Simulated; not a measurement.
**Mg2Ge, response to strain**

Take Mg₂Ge in the anti-fluorite structure (space group Fm-3m, No. 225; a = 6.421 Å) as the base.

Strains are applied to the cell and any free atomic positions relax.

All numbers come from Kohn–Sham DFT with the PBE functional, run with PAW and 420 eV plane waves, no SOC.

Notes on the quantities. hole mass: degenerate bands, along [100].

```
change                                      hole mass    pressure  volume per atom  band gap
------------------------  ---------------------------  ----------  ---------------  --------
base                      0.071, 0.35, 0.35 mₑ (at Γ)    0.0 kbar         22.06 Å³   0.17 eV
isotropic strain −3.00 %   0.10, 0.34, 0.34 mₑ (at Γ)   54.8 kbar         20.14 Å³   0.08 eV
isotropic strain −2.50 %  0.096, 0.34, 0.34 mₑ (at Γ)   44.2 kbar         20.45 Å³   0.10 eV
isotropic strain −2.00 %  0.091, 0.34, 0.34 mₑ (at Γ)   34.1 kbar         20.77 Å³   0.11 eV
isotropic strain −1.50 %  0.086, 0.34, 0.34 mₑ (at Γ)   24.7 kbar         21.09 Å³   0.12 eV
isotropic strain −1.00 %  0.081, 0.34, 0.34 mₑ (at Γ)   15.9 kbar         21.41 Å³   0.14 eV
isotropic strain +0.50 %  0.065, 0.34, 0.34 mₑ (at Γ)   -7.2 kbar         22.40 Å³   0.18 eV
isotropic strain +1.00 %  0.060, 0.34, 0.34 mₑ (at Γ)  -13.9 kbar         22.73 Å³   0.19 eV
isotropic strain +2.50 %  0.044, 0.34, 0.34 mₑ (at Γ)  -31.5 kbar         23.76 Å³   0.23 eV
isotropic strain +3.00 %  0.039, 0.34, 0.34 mₑ (at Γ)  -36.5 kbar         24.11 Å³   0.24 eV
```

Effective masses come from finite differences of ±0.01 Å⁻¹. Stability against distortions was not tested. A zero or small gap of Mg2Ge can be the functional's error rather than a property of the material.
